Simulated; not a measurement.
A structure of (SrO)10/(BaO)10 rock salt (110) superlattice on SrO off equilibrium:

```
CELL_PARAMETERS angstrom
      3.67359     0.00000     0.00000
      0.00000     5.19525     0.00000
      0.00000     0.00000    39.19796
ATOMIC_POSITIONS crystal
  Sr 0.00000 0.00000 0.00000
  O  0.00000 0.50000 0.00000
  Sr 0.50000 0.50000 0.04686
  O  0.50000 0.00000 0.04686
  Sr 0.00000 0.00000 0.09372
  O  0.00000 0.50000 0.09372
  Sr 0.50000 0.50000 0.14058
  O  0.50000 0.00000 0.14058
  Sr 0.00000 0.00000 0.18744
  O  0.00000 0.50000 0.18744
  Sr 0.50000 0.50000 0.23430
  O  0.50000 0.00000 0.23430
  Sr 0.00000 0.00000 0.28116
  O  0.00000 0.50000 0.28116
  Sr 0.50000 0.50000 0.32802
  O  0.50000 0.00000 0.32802
  Sr 0.00000 0.00000 0.37488
  O  0.00000 0.50000 0.37488
  Sr 0.50000 0.50000 0.42174
  O  0.50000 0.00000 0.42174
  Ba 0.00000 0.00000 0.47174
  O  0.00000 0.50000 0.47174
  Ba 0.50000 0.50000 0.52488
  O  0.50000 0.00000 0.52488
  Ba 0.00000 0.00000 0.57802
  O  0.00000 0.50000 0.57802
  Ba 0.50000 0.50000 0.63116
  O  0.50000 0.00000 0.63116
  Ba 0.00000 0.00000 0.68430
  O  0.00000 0.50000 0.68430
  Ba 0.50000 0.50000 0.73744
  O  0.50000 0.00000 0.73744
  Ba 0.00000 0.00000 0.79058
  O  0.00000 0.50000 0.79058
  Ba 0.50000 0.50000 0.84372
  O  0.50000 0.00000 0.84372
  Ba 0.00000 0.00000 0.89686
  O  0.00000 0.50000 0.89686
  Ba 0.50000 0.50000 0.95000
  O  0.50000 0.00000 0.95000
```

Calculation: PBE (plane waves to 420 eV, PAW). Spin–orbit coupling is left out. Its k-point mesh 7×5×1, Fermi–Dirac width 0.01 eV.

Question: What forces act on the atoms (eV/Å, in the order given), and what is the pressure?

Answer: 
```csv
atom,Fx,Fy,Fz
Sr1,0.000,0.000,-0.282
O2,0.000,0.000,0.454
Sr3,0.000,0.000,-0.045
O4,0.000,0.000,-0.087
Sr5,0.000,0.000,0.013
O6,0.000,0.000,0.022
Sr7,0.000,0.000,-0.003
O8,0.000,0.000,-0.007
Sr9,0.000,0.000,0.001
O10,0.000,0.000,0.003
Sr11,0.000,0.000,-0.001
O12,0.000,0.000,-0.003
Sr13,0.000,0.000,0.003
O14,0.000,0.000,0.007
Sr15,0.000,0.000,-0.013
O16,0.000,0.000,-0.022
Sr17,0.000,0.000,0.045
O18,0.000,0.000,0.087
Sr19,0.000,0.000,0.282
O20,0.000,0.000,-0.454
Ba21,0.000,0.000,0.297
O22,0.000,0.000,-0.434
Ba23,0.000,0.000,0.025
O24,0.000,0.000,0.093
Ba25,0.000,0.000,-0.011
O26,0.000,0.000,-0.024
Ba27,0.000,0.000,0.002
O28,0.000,0.000,0.007
Ba29,0.000,0.000,-0.001
O30,0.000,0.000,-0.002
Ba31,0.000,0.000,0.001
O32,0.000,0.000,0.002
Ba33,0.000,0.000,-0.002
O34,0.000,0.000,-0.007
Ba35,0.000,0.000,0.011
O36,0.000,0.000,0.024
Ba37,0.000,0.000,-0.025
O38,0.000,0.000,-0.093
Ba39,0.000,0.000,-0.297
O40,0.000,0.000,0.434
```

Pressure: 3.90 GPa.
